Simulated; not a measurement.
Input for Hf-slab alone, frozen as in the stack:

Input:
```yaml
crystal:
  lattice:
    - [3.217135492, 0.0, 0.0]
    - [-1.608567746, 2.786121063, 0.0]
    - [0.0, 0.0, 31.65]
  atoms:
    - { symbol: Hf, position: [0.333333333, 0.666666667, 0.468968366] }
    - { symbol: Hf, position: [0.666666667, 0.333333333, 0.545144436] }
    - { symbol: Hf, position: [0.333333333, 0.666666667, 0.627142957] }
    - { symbol: Hf, position: [0.666666667, 0.333333333, 0.701108065] }
  symmetry: { detect: true }
basis:
  ecutwfc: 420
  ecutrho_ratio: 4
  xc_grid: 2
kpoints:
  mp_grid: { grid: [15, 15, 1] }
hamiltonian:
  xc: pbe
  dispersion: d3bj
  pseudopotentials: { kind: paw }
scf:
  n_extra_bands: 21
  occupations: { method: fermi_dirac, width: 0.05 }
output:
  forces: true
  eigenvalues: true
efield:
  axis: 3
  dipole_correction: true
```

All values below come from PBE+D3(BJ) (plane waves to 420 eV, PAW). Spin–orbit coupling is left out. Its k-point mesh 15×15×1, Fermi–Dirac width 0.05 eV. A dipole correction is on.

Q: Write the closing report of this run, without the band table and long remarks, to eight decimals at most.

A: 
```
SCF converged after 10 iterations
an eigenvalue changed by more than its tolerance at an iteration that met the thresholds in force, so the SCF went on 1 time …
Free energy (F): -62884.850283 eV
Harris-Foulkes:  -62884.850283 eV  (|F-HF|=1.24e-8)
Internal energy: -62884.803714 eV  (E = F + TS)
E sigma→0 (E₀):  -62884.826998 eV
Entropy (-TS):   -0.046569 eV (-11.642 meV/atom)
Fermi energy:    3.386294 eV
Dipole field:    D = 0.001304 V/Å  (p = 0.002044 e·Å, saw-weighted, corrected)
Work function:   Φ+ = 4.3292 eV   Φ− = 4.3704 eV
Levels:          The Fermi level and band energies are counted from a zero that moves with the ramp; work functions are not
--- Per-component energies (eV) ---
  E_band       = -1575.168800
  E_kinetic    = 1694.710933
  E_local      = -299298.604460  (includes V_loc(G=0)·N_el)
  E_nonlocal   = -4977.493075
  E_hartree    = 148190.302256
  E_xc         = -1198.521853
  E_vxc        = -1062.051742  (∫ρ·V_xc dr)
  E_paw        = -27711.002297  (= ΣΔE_a)
  E_vpaw       = 5687.679529  (= ΣTr[D̂ρ^β])
  E_aug_tail   = -0.000005  (compensation charges beyond the density's cutoff)
  E_efield     = 0.000001  (sawtooth field / dipole correction)
  E_vefield    = -0.002369  (∫n·V_field dr)
  E_ewald      = 120417.118391
  E_disp       = -1.313604  (pairwise vdW)
  E_smearing   = -0.046569  (= −TS)
  E_closure    = 0.000000  (closes the sum)
  Σ components = -62884.850283   (vs F -62884.850283, Δ=0.00e0)
--- Forces (eV/Å), atoms counted from 1 ---
  atom   1  Hf     0.00000000    0.00000000     0.38232066
  atom   2  Hf     0.00000000     0.00000000    -0.41706772
  atom   3  Hf     0.00000000    0.00000000     0.01252144
  atom   4  Hf     0.00000000     0.00000000     0.02227351
  max |Σ_I F_I| component: 4.79e-5 eV/Å
```

Cost: around 60 core-seconds (rough).
